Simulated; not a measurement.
# ZrS2: strain along the normal

ZrS2 (1T layered, P-3m1, 20.475 Å³/atom at rest, c along z) under an equal strain ε in the (0001) plane with the normal axis free, as in a coherent film. PBEsol-D3(BJ) in a plane-wave DFT program (PAW, default set), 420 eV, 11×11×6 Γ-centred mesh, Fermi-Dirac smearing 0.05 eV; ions are relaxed within the symmetry of each cell.

Here s stands for strain and y for normal strain.

```csv
strain (%),normal strain (%)
-1.50,0.49
-1.00,0.33
-0.50,0.18
0.00,0.00
0.50,-0.17
1.00,-0.37
1.50,-0.56
3.00,?
```

**Question.** Fit y against s with a straight line, and predict the withheld value at s = 3.00.

**Answer.** Means: s 0, y -0.014. About the means, the sum of products is -2.4500 and the sum of squares of s is 7.0000; the slope is their ratio. Least squares gives y = -0.014 - 0.3500·s. Residuals (row less fit): -0.021, -0.006, 0.019, 0.014, 0.019, -0.006, -0.021; standard error 0.019 (degrees of freedom: 5). The slope, -0.35 ± 0.01, is the elastic response of the normal axis, −2C13/C33. At the withheld row, y = -0.014 - 0.3500 × 3.0 = -1.064%. The calculation gives -1.20%, 0.136% below the prediction (8.0 % of the range of y with the withheld value included). The row lies outside the fitted rows, so this is an extrapolation. From the scatter of the fitted rows alone, a prediction at this place has a standard error of 0.030%, so the miss is 4.5 times that.

One order more, fitted to all 13 runs of the series, follows each within 0.01, so the miss is the next term of a smooth law. Rows are the converged runs of the series near zero and its far end; series whose fitted rows scatter by over a few per cent of the range, as at a crossing or softening among them, aren't shown in this form. Most that stay on the fit to the last digits aren't either.
